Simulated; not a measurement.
Cubic perovskite TlCdF3, relaxed (plane waves) with several semilocal functionals. Each gives its own volume and its own bulk modulus:

| level | V0 (Å³/atom) | bulk modulus B0 (GPa) | ln V0 | ln B0 |
|---|---|---|---|---|
| LDA | 16.133 | 80.34 | 2.7809 | 4.3863 |
| r²SCAN | 17.138 | 69.69 | 2.8413 | 4.2441 |
| PBE | 18.090 | 56.65 | 2.8954 | 4.0369 |

Q: Fit a straight line to ln B0 against ln V0. What does it predict for PBEsol, whose volume is 17.022 Å³/atom?

A: With x = ln V0 and y = ln B0: means 2.83920 and 4.22243; Σ(Δx Δy) = -0.01993, Σ(Δx²) = 0.006562, so the slope is -3.04. At x = 2.8345 the line gives y = 4.22243 + (-3.04) × (2.8345 − 2.83920) = 4.2367, or 69.18 GPa. The run with PBEsol gives 66.97 GPa, -3.2 % from the line. The rows used scatter about it by up to 2.8 %, while the largest value lies 42 % above the smallest. For comparison, PBE's own equation of state has B′ = 4.9, the slope −d ln B/d ln V at a fixed functional; the two needn't agree, since functionals also differ at one volume.

The program's density-functional and Hartree–Fock values are scalar-relativistic unless marked +SOC, with PAW data made under PBE.

The program is a quantum-chemistry and plane-wave code.
